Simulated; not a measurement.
## Point defects in KF

The reference is a 16-atom supercell of KF in the rock salt structure (space group Fm-3m, No. 225) at its relaxed geometry.

```
KF
1.0
    0.00000     5.42076     5.42076
    5.42076     0.00000     5.42076
    5.42076     5.42076     0.00000
K F
8 8
Cartesian
  0.00000   0.00000   0.00000
  2.71038   2.71038   0.00000
  2.71038   0.00000   2.71038
  5.42076   2.71038   2.71038
  0.00000   2.71038   2.71038
  2.71038   5.42076   2.71038
  2.71038   2.71038   5.42076
  5.42076   5.42076   5.42076
  2.71038   2.71038   2.71038
  5.42076   5.42076   2.71038
  5.42076   2.71038   5.42076
  8.13114   5.42076   5.42076
  2.71038   5.42076   5.42076
  5.42076   8.13114   5.42076
  5.42076   5.42076   8.13114
  8.13114   8.13114   8.13114
```

One neutral defect a cell, atoms relaxed at fixed cell.

Method: PBE, PAW, 420 eV (no SOC), earlier PAW set.

| change | pressure | largest displacement of a host atom from its site in the perfect cell |
|---|---|---|
| perfect supercell | 0.0 GPa | – |
| K vacancy | (withheld) | (withheld) |
| Ca on a K site, symmetric start | 1.2 GPa | 0.40 Å |
| F interstitial (started 2.12 Å from the nearest host atom), symmetric start | 2.1 GPa | 0.37 Å |
| Li interstitial (started 1.92 Å from the nearest host atom), symmetric start | 3.7 GPa | 0.45 Å |
| H interstitial (started 2.12 Å from the nearest host atom) | (withheld) | (withheld) |

Question: Some entries are withheld; estimate them.

Answer: 
- K vacancy, pressure: 0.4 GPa
- K vacancy, largest displacement of a host atom from its site in the perfect cell: 0.16 Å
- H interstitial (started 2.12 Å from the nearest host atom), pressure: 0.8 GPa
- H interstitial (started 2.12 Å from the nearest host atom), largest displacement of a host atom from its site in the perfect cell: 0.08 Å

The magnetic state is the one reached from the starting moments; the real material's order can differ, and small cells can't hold many antiferromagnetic ones. In so small a cell the defect repeats every few ångströms: this is an ordered compound, not a dilute defect. A case with no gap was solved on a k-mesh chosen for an insulator, which is coarse for it. Defects with a symmetric start kept the site's symmetry and may sit on a saddle; the others started slightly shaken. Starting moments died away, wholly or in part, for Ca on a K site and Li interstitial (started 1.92 Å from the nearest host atom); another magnetic solution may exist.
